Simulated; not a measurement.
```xyz
16
Lattice="0.0000 6.0476 6.0476 6.0162 0.0000 6.0476 6.0162 6.0476 0.0000" Properties=species:S:1:pos:R:3 pbc="T T T"
Mg     0.0000     0.0000     0.0077
Zn     3.0081     3.0238     0.0000
Cd     2.9921     0.0000     3.0238
Mg     6.0162     3.0315     3.0238
Mg     0.0000     3.0161     3.0238
Cd     3.0241     6.0476     3.0238
Cd     3.0081     3.0238     6.0476
Mg     6.0162     6.0476     6.0399
Se     1.5085     1.5829     1.4409
Se     4.5077     4.4647     1.4409
Se     4.5813     1.5112     4.5350
Se     7.5247     4.4647     4.6067
Se     1.4348     4.5364     4.5350
Se     4.5077     7.6305     4.6067
Se     4.5813     4.5364     7.5602
Se     7.4510     7.5588     7.5602
```

The mixing enthalpy is taken against the end members in the zinc blende type (which need not be the stable form of CdSe and MgSe), relaxed in the same cell and mesh.

All values below come from PBE (plane waves to 420 eV, PAW). No spin–orbit coupling; PBE gaps are too small against experiment. Its k-point mesh 4×4×4, Fermi–Dirac width 0.01 eV.

### Question
Give the composition and order of this alloy cell, and its volume, bond lengths, mixing enthalpy and gap.

### Answer
A 16-atom cell of (Zn,Cd,Mg)Se started in the zinc blende structure, site fractions Zn 0.125, Cd 0.375, Mg 0.500, short-range order -0.26 among the nearest mixed sites (0 is random, a negative value favours unlike neighbours), space group I-4m2 at the end, an ordered arrangement that its symmetry holds.
```
Quantity                                                                                               Result
----------------------------------------------------------  -------------------------------------------------
volume per atom                                                                                      27.50 Å³
Mg–Se bonds                                                      2.597 Å on average, from 2.580 to 2.614 (16)
Cd–Se bonds                                                      2.668 Å on average, from 2.655 to 2.686 (12)
Se–Zn bonds                                                       2.530 Å on average, from 2.530 to 2.530 (4)
mixing enthalpy per site of the mixed sublattice                                                       20 meV
departure of the mean lattice parameter from Vegard's line  under 0.15 %, inside the noise of the relaxations
PBE gap over the mesh and listed points off it                                                        1.46 eV
```
